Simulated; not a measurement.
# Point defect V_Y in YN (Fm-3m)

Calculation: PBE, PAW (plane waves to 420 eV). Cell: 64 sites, 2×2×2 repeats of a cell of 8 atoms; final energies on a 2×2×2 shifted mesh. Site at the start: the Y site. Energies of charged states are corrected for periodic images (point charge plus alignment at distant sites). Dielectric constants: PBE linear response of the host. Finite-size and sampling errors can reach tenths of an eV here.  Spin–orbit coupling is left out. Each charge was started only with a moment of 0 or 1 μB; high-spin states, which cation vacancies in nitrides can prefer, weren't tried and could lie lower.

Formation energies E_f are given with the Fermi level at the valence-band maximum. Chemical conditions: N-rich (Δμ(Y) = -3.40 eV; only phases computed here count, gases as isolated molecules at 0 K); Y-rich (Δμ(Y) = 0.00 eV; only phases computed here count, gases as isolated molecules at 0 K). Reference phases: Y: hcp Y.

Charges with a result: +2, +1, 0, −1. Others weren't obtained, among them −3, the closed-shell charge expected where a Y³⁺ ion is missing, and one of them could lie lower, also by skipping a charge.

```csv
charge,moment (μB),largest move off a lattice site (Å),image correction with alignment (eV),"E_f, N-rich (eV)","E_f, Y-rich (eV)"
+2†,1.0,0.19,-0.90,–,–
+1†,not spin-polarised,0.19,-0.44,–,–
0†,1.0,0.18,0.00,5.17,8.57
−1†,not spin-polarised,0.17,0.45,–,–
```

† Not settled in this cell, so no charge-transition level is given, and the neutral formation energies hold only for this cell and spin state, not for an isolated vacancy with localised holes: charge +2: a level filled in part, carriers not clearly localised, level within 0.1 eV of a band edge or past it; charge +1: a level filled in part, carriers not clearly localised, level within 0.1 eV of a band edge or past it; charge 0: a level filled in part, carriers not clearly localised, level within 0.1 eV of a band edge or past it; charge −1: a level filled in part, carriers not clearly localised.

Flagged in the runs: a doubtful potential alignment.

All states together cost around 2.6 core-hours (rough).
